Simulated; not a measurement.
```yaml
crystal:
  lattice:
    - [5.73206, -0.00044, 0.15251]
    - [0.00102, 4.05433, 0.02098]
    - [2.13703, -0.19802, 26.44139]
  atoms:
    - { symbol: K, position: [0.65213, 0.34473, 0.05670] }
    - { symbol: Mg, position: [0.15116, 0.84346, 0.05993] }
    - { symbol: F, position: [0.15136, 0.34348, 0.05869] }
    - { symbol: K, position: [0.09720, 0.34626, 0.16893] }
    - { symbol: Mg, position: [0.59800, 0.84622, 0.16737] }
    - { symbol: F, position: [0.37979, 0.84490, 0.11140] }
    - { symbol: F, position: [0.87129, 0.84487, 0.11136] }
    - { symbol: F, position: [0.59839, 0.34620, 0.16654] }
    - { symbol: K, position: [0.54345, 0.34880, 0.27730] }
    - { symbol: Mg, position: [0.04390, 0.84865, 0.27640] }
    - { symbol: F, position: [0.82301, 0.84742, 0.22073] }
    - { symbol: F, position: [0.32028, 0.84742, 0.22078] }
    - { symbol: F, position: [0.04446, 0.34866, 0.27531] }
    - { symbol: K, position: [0.98884, 0.35074, 0.38656] }
    - { symbol: Mg, position: [0.48946, 0.85113, 0.38531] }
    - { symbol: F, position: [0.26823, 0.84995, 0.32983] }
    - { symbol: F, position: [0.76627, 0.84994, 0.32981] }
    - { symbol: F, position: [0.49004, 0.35108, 0.38407] }
    - { symbol: K, position: [0.43510, 0.35688, 0.49273] }
    - { symbol: Mg, position: [0.93400, 0.85241, 0.49578] }
    - { symbol: F, position: [0.71442, 0.85201, 0.43885] }
    - { symbol: F, position: [0.21104, 0.85207, 0.43890] }
    - { symbol: F, position: [0.93478, 0.35215, 0.49363] }
    - { symbol: Ba, position: [0.88018, 0.35728, 0.60206] }
    - { symbol: Ti, position: [0.38355, 0.87016, 0.59598] }
    - { symbol: O, position: [0.15710, 0.85074, 0.55341] }
    - { symbol: O, position: [0.65127, 0.85118, 0.55327] }
    - { symbol: O, position: [0.37647, 0.33787, 0.60846] }
    - { symbol: Ba, position: [0.32375, 0.35282, 0.71106] }
    - { symbol: Ti, position: [0.82428, 0.86227, 0.70968] }
    - { symbol: O, position: [0.60433, 0.84417, 0.66520] }
    - { symbol: O, position: [0.08805, 0.84452, 0.66537] }
    - { symbol: O, position: [0.81877, 0.33611, 0.71962] }
    - { symbol: Ba, position: [0.76711, 0.35134, 0.82165] }
    - { symbol: Ti, position: [0.26710, 0.86143, 0.82120] }
    - { symbol: O, position: [0.04443, 0.84037, 0.77690] }
    - { symbol: O, position: [0.53339, 0.84045, 0.77692] }
    - { symbol: O, position: [0.26213, 0.32972, 0.83099] }
    - { symbol: Ba, position: [0.21116, 0.34127, 0.93362] }
    - { symbol: Ti, position: [0.71247, 0.86722, 0.93054] }
    - { symbol: O, position: [0.48245, 0.83448, 0.88880] }
    - { symbol: O, position: [0.98427, 0.83422, 0.88886] }
    - { symbol: O, position: [0.70511, 0.31854, 0.94616] }
```

The first 23 atoms are the substrate (KMgF3-c), the rest the film (BaTiO3-t).

Method: PBE (plane waves to 420 eV, PAW). Spin–orbit coupling is left out; PBE gaps are too small against experiment. Its k-point mesh 4×6×1, Fermi–Dirac width 0.05 eV.

Question: Describe the bonding at the interfaces and the potential slope in the substrate.

Answer: A periodic stack without vacuum, tetragonal BaTiO3 (1 0 1) on cubic KMgF3 (1 1 0) (film strained to the substrate, started from cuts of the bulks and a machine-learned relaxation): substrate slab K5Mg5F13, film Ba4Ti4O12, surface cells [[0, 1], [-1, 0]] and [[0, 1], [-1, 0]], film strained by -1.0 and +1.7 %, outermost planes FKMg/FKMg and O/BaOTi as cut, which need not be the usual terminations and can put a slab off its formula.
interface area: 23.2 Å²
period: 26.38 Å
gaps between the outermost planes at the two interfaces: 1.52 and 2.92 Å
K–O contacts across the interfaces within 1.22 times the sum of covalent radii: 6, mean 2.96 Å
shortest bonds across the interfaces: Mg–O, at the narrower gap (the pairs of cations listed below are mere neighbours, not bonds)
Ba–K contacts across the interfaces within 1.22 times the sum of covalent radii: 4, mean 4.20 Å
K–Ti contacts across the interfaces within 1.22 times the sum of covalent radii: 4, mean 3.65 Å
Ba–Mg contacts across the interfaces within 1.22 times the sum of covalent radii: 4, mean 3.68 Å
two interfaces: unlike
spin-polarised check at this geometry: local moments that cancel (absolute magnetisation 0.85 μB per cell, total zero), energy -0.03 eV against the run without spin
slope of the mean potential energy in the substrate: +7.5 MV/cm × e
